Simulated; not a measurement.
A (12,0) blue phosphorus nanotube, off equilibrium:

```
CELL_PARAMETERS angstrom
     25.00000     0.00000     0.00000
      0.00000    25.00000     0.00000
      0.00000     0.00000     5.68113
ATOMIC_POSITIONS crystal
  P  0.72577 0.50000 0.66667
  P  0.76599 0.57127 0.83333
  P  0.77537 0.50000 0.33333
  P  0.69553 0.61289 0.66667
  P  0.69472 0.69472 0.83333
  P  0.71808 0.55843 0.16667
  P  0.73848 0.63769 0.33333
  P  0.61289 0.69553 0.66667
  P  0.57127 0.76599 0.83333
  P  0.65965 0.65965 0.16667
  P  0.63769 0.73848 0.33333
  P  0.50000 0.72577 0.66667
  P  0.42873 0.76599 0.83333
  P  0.55843 0.71808 0.16667
  P  0.50000 0.77537 0.33333
  P  0.38711 0.69553 0.66667
  P  0.30528 0.69472 0.83333
  P  0.44157 0.71808 0.16667
  P  0.36231 0.73848 0.33333
  P  0.30447 0.61289 0.66667
  P  0.23401 0.57127 0.83333
  P  0.34035 0.65965 0.16667
  P  0.26152 0.63769 0.33333
  P  0.27423 0.50000 0.66667
  P  0.23401 0.42873 0.83333
  P  0.28192 0.55843 0.16667
  P  0.22463 0.50000 0.33333
  P  0.30447 0.38711 0.66667
  P  0.30528 0.30528 0.83333
  P  0.28192 0.44157 0.16667
  P  0.26152 0.36231 0.33333
  P  0.38711 0.30447 0.66667
  P  0.42873 0.23401 0.83333
  P  0.34035 0.34035 0.16667
  P  0.36231 0.26152 0.33333
  P  0.50000 0.27423 0.66667
  P  0.57127 0.23401 0.83333
  P  0.44157 0.28192 0.16667
  P  0.50000 0.22463 0.33333
  P  0.61289 0.30447 0.66667
  P  0.69472 0.30528 0.83333
  P  0.55843 0.28192 0.16667
  P  0.63769 0.26152 0.33333
  P  0.69553 0.38711 0.66667
  P  0.76599 0.42873 0.83333
  P  0.65965 0.34035 0.16667
  P  0.73848 0.36231 0.33333
  P  0.71808 0.44157 0.16667
```

Method: PBE (plane waves to 420 eV, PAW). Mesh 1×1×6. No spin polarisation. One-dimensional cell, images about 11 Å apart. A hypothetical model, rolled from the flat sheet. Fermi–Dirac width 0.02 eV.

**Question.** What forces act on the atoms (eV/Å, in the order given)?

**Answer.** 
| atom | Fx | Fy | Fz |
|---|---|---|---|
| P1 | -0.106 | 0.000 | -0.099 |
| P2 | 0.239 | 0.064 | 0.099 |
| P3 | 0.248 | 0.000 | 0.099 |
| P4 | -0.092 | -0.053 | -0.099 |
| P5 | 0.175 | 0.175 | 0.099 |
| P6 | -0.103 | -0.027 | -0.099 |
| P7 | 0.214 | 0.124 | 0.099 |
| P8 | -0.053 | -0.092 | -0.099 |
| P9 | 0.064 | 0.239 | 0.099 |
| P10 | -0.075 | -0.075 | -0.099 |
| P11 | 0.124 | 0.214 | 0.099 |
| P12 | 0.000 | -0.106 | -0.099 |
| P13 | -0.064 | 0.239 | 0.099 |
| P14 | -0.027 | -0.103 | -0.099 |
| P15 | 0.000 | 0.248 | 0.099 |
| P16 | 0.053 | -0.092 | -0.099 |
| P17 | -0.175 | 0.175 | 0.099 |
| P18 | 0.027 | -0.103 | -0.099 |
| P19 | -0.124 | 0.214 | 0.099 |
| P20 | 0.092 | -0.053 | -0.099 |
| P21 | -0.239 | 0.064 | 0.099 |
| P22 | 0.075 | -0.075 | -0.099 |
| P23 | -0.214 | 0.124 | 0.099 |
| P24 | 0.106 | 0.000 | -0.099 |
| P25 | -0.239 | -0.064 | 0.099 |
| P26 | 0.103 | -0.027 | -0.099 |
| P27 | -0.248 | 0.000 | 0.099 |
| P28 | 0.092 | 0.053 | -0.099 |
| P29 | -0.175 | -0.175 | 0.099 |
| P30 | 0.103 | 0.027 | -0.099 |
| P31 | -0.214 | -0.124 | 0.099 |
| P32 | 0.053 | 0.092 | -0.099 |
| P33 | -0.064 | -0.239 | 0.099 |
| P34 | 0.075 | 0.075 | -0.099 |
| P35 | -0.124 | -0.214 | 0.099 |
| P36 | 0.000 | 0.106 | -0.099 |
| P37 | 0.064 | -0.239 | 0.099 |
| P38 | 0.027 | 0.103 | -0.099 |
| P39 | 0.000 | -0.248 | 0.099 |
| P40 | -0.053 | 0.092 | -0.099 |
| P41 | 0.175 | -0.175 | 0.099 |
| P42 | -0.027 | 0.103 | -0.099 |
| P43 | 0.124 | -0.214 | 0.099 |
| P44 | -0.092 | 0.053 | -0.099 |
| P45 | 0.239 | -0.064 | 0.099 |
| P46 | -0.075 | 0.075 | -0.099 |
| P47 | 0.214 | -0.124 | 0.099 |
| P48 | -0.103 | 0.027 | -0.099 |
